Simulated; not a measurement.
# Response to strain in WSi2

The parent structure is WSi$_{2}$ (space group I4/mmm, No. 139; relaxed with 0.1 eV smearing).

```
CELL_PARAMETERS angstrom
     -1.61459     1.61459     3.93512
      1.61459    -1.61459     3.93512
      1.61459     1.61459    -3.93512
ATOMIC_POSITIONS crystal
  W  0.00000 0.00000 0.00000
  Si 0.33452 0.33452 0.00000
  Si 0.66548 0.66548 0.00000
```

Cartesian axes are those of the cell as printed.

Strains are applied to the cell and any free atomic positions relax; under biaxial strain the out-of-plane vector relaxes too; under stress the whole cell relaxes.

Computed with PBE (PAW; 420 eV plane waves; without spin-orbit coupling), earlier PAW set.

Notes on the quantities. pressure: mean of the normal stresses, compression positive; energy relative to the base: free energy F.

| case | pressure | energy relative to the base | volume per atom |
|---|---|---|---|
| base | 0.0 GPa | 0 meV/atom | 13.68 Å³ |
| biaxial strain −3.80 %, plane normal [001], relaxed out of plane | 14.5 GPa | +67 meV/atom | 12.87 Å³ |
| biaxial strain +0.51 %, plane normal [001], relaxed out of plane | -1.7 GPa | +1.1 meV/atom | 13.79 Å³ |
| biaxial strain +4.36 %, plane normal [001], relaxed out of plane | [?] | [?] | [?] |
| isotropic strain −5.62 % | 55.4 GPa | +0.323 eV/atom | 11.50 Å³ |
| isotropic strain +1.31 % | -7.8 GPa | +14 meV/atom | 14.22 Å³ |
| isotropic strain +2.24 % | -12.5 GPa | +39 meV/atom | 14.62 Å³ |
| uniaxial strain ε_xx = +2.78 % | -5.3 GPa | +13 meV/atom | 14.06 Å³ |
| tensor shear ε_xy = −1.07 % | 0.1 GPa | +3.9 meV/atom | 13.68 Å³ |
| uniaxial stress, 0.5 GPa tension along z | – | 0.0 meV/atom | 13.69 Å³ |

Problem. Complete the table.

Solution. 
- biaxial strain +4.36 %, plane normal [001], relaxed out of plane, pressure: -12.0 GPa
- biaxial strain +4.36 %, plane normal [001], relaxed out of plane, energy relative to the base: +73 meV/atom
- biaxial strain +4.36 %, plane normal [001], relaxed out of plane, volume per atom: 14.70 Å³

Stability under load was not tested beyond the relaxation. All final runs are without spin polarisation.
